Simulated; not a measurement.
Terminations of the (111) surface of fcc Ni, ferromagnetic, measured from the surface 'clean 1x1'. Atoms come from or go to: Cr: bcc Cr, antiferromagnetic, Ga: alpha gallium, Ir: fcc Ir, Ni: fcc Ni, ferromagnetic, Os: hcp Os, Pt: fcc Pt, Ru: hcp Ru, Sn: beta tin, Zn: hcp Zn. ΔE is the energy of forming the row's surface from that one (negative: more stable at these reservoirs); the vacuum level's shift is aligned on the shared bottom. No zero-point or thermal terms. These are constructed structures in small cells; real faces may alloy, dewet or reconstruct in larger ones, and not all known structures of the face are among them. Slabs of about 10 Å with all that they carry, Fermi-Dirac smearing of 0.1 eV. Bottom of the slabs: a bare face, its two planes held. Relaxed from the named starts with such symmetry as they have, on meshes of like density; energies extrapolated to zero smearing; no spin-orbit coupling, no U. Spin-polarised runs, if any, are marked in brackets, and their order is one that fits the cell; the others ran without spin. Where a second, spin-polarised start was run, the lower counts. A dash marks a value that is undefined for that row (no clear gap, or no work function of a gapped slab) or was not read reliably on its mesh.

Level of theory: PBE (plane waves to 420 eV, PAW).

| surface | atoms added per 1x1 | ΔE per 1x1 (eV) | shift of the vacuum level (eV) | work function (eV) |
|---|---|---|---|---|
| a layer of Ga in place of the second plane [spin, 2.4 μB a cell] | +1 Ga, -1 Ni | 0.08 | 0.00 | 5.07 |
| a layer of Cr in place of the second plane [spin, 2.4 μB a cell] | +1 Cr, -1 Ni | 0.17 | -0.45 | 4.62 |
| (√3x√3)R30° surface alloy, Zn on one Ni site of the top plane [spin, 10.3 μB a cell] | -0.333 Ni, +0.333 Zn | -0.29 | -0.15 | 4.92 |
| a pseudomorphic layer of Os in the host's stacking [spin, 3.4 μB a cell] | +1 Os | 0.92 | 0.32 | 5.38 |
| a layer of Pt in place of the third plane [spin, 3.6 μB a cell] | -1 Ni, +1 Pt | 0.60 | 0.02 | 5.09 |
| a layer of Ru in place of the third plane [spin, 2.7 μB a cell] | -1 Ni, +1 Ru | 0.62 | -0.04 | 5.03 |
| (√3x√3)R30° layer of Ga, one a cell, on the site that continues the host's stacking [spin, 10.8 μB a cell] | +0.333 Ga | -0.24 | -0.77 | 4.30 |
| a pseudomorphic layer of Ir in the host's stacking [spin, 4.2 μB a cell] | +1 Ir | … | 0.40 | 5.46 |
| a pseudomorphic layer of Sn in the other hollow [spin, 3.5 μB a cell] | +1 Sn | 3.09 | -1.88 | 3.19 |
| one added row of Ni in 4 [spin, 16.5 μB a cell] | +0.25 Ni | … | -0.61 | 4.45 |
| one row in 3 of the top plane missing [spin, 11.2 μB a cell] | -0.333 Ni | … | -0.47 | 4.59 |
| a layer of Ir in place of the second plane [spin, 3.2 μB a cell] | +1 Ir, -1 Ni | 0.72 | 0.26 | 5.32 |

Fill in the missing entries.


- a pseudomorphic layer of Ir in the host's stacking [spin, 4.2 μB a cell], ΔE per 1x1 (eV): 0.48
- one added row of Ni in 4 [spin, 16.5 μB a cell], ΔE per 1x1 (eV): 0.18
- one row in 3 of the top plane missing [spin, 11.2 μB a cell], ΔE per 1x1 (eV): 0.27
